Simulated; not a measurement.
## PBE against r2SCAN: Pt, uniaxial strain ε_yy = −0.41 %

Take Pt in the fcc (Cu type) structure (space group Fm-3m, No. 225; a = 3.9719 Å; relaxed with 0.1 eV smearing) as the base. Axes: x, y, z lie along the cube axes.

(Cell as relaxed with PBE.)

Levels (PAW, earlier PAW set): PBE (420 eV, no SOC); r2SCAN (500 eV, spin-orbit coupling left out).

Each level relaxes its own structure.

```tsv
base	PBE	r2SCAN
volume per atom	15.66 Å³	15.31 Å³
lattice parameter a	397.2 pm	394.2 pm
band gap	zero	zero
```

It is then changed as follows: the cell is compressed by 0.41 % along y with no lateral relaxation, atoms relaxed at fixed cell.

```csv
quantity,PBE,r2SCAN
"stress (xx, yy, zz, yz, xz, xy; compression positive)","(0.9, 1.3, 0.9, 0.0, 0.0, 0.0) GPa",(withheld)
shortest interatomic distance,280.3 pm,(withheld)
energy relative to the base (free energy F),+0.3 meV/atom,(withheld)
```

Question: What does r2SCAN give?

Answer: 
- stress (xx, yy, zz, yz, xz, xy; compression positive), r2SCAN: (1.0, 1.4, 1.0, 0.0, 0.0, 0.0) GPa
- shortest interatomic distance, r2SCAN: 278.1 pm
- energy relative to the base (free energy F), r2SCAN: +0.3 meV/atom

PBE's shortest interatomic distance lies 2.14 pm above r2SCAN's (0.8 %); the two agree on the energy relative to the base. Neither level is exact; r2SCAN is the comparison here, not a measurement.

No phonon test of stability was made. The final runs are not spin-polarised.
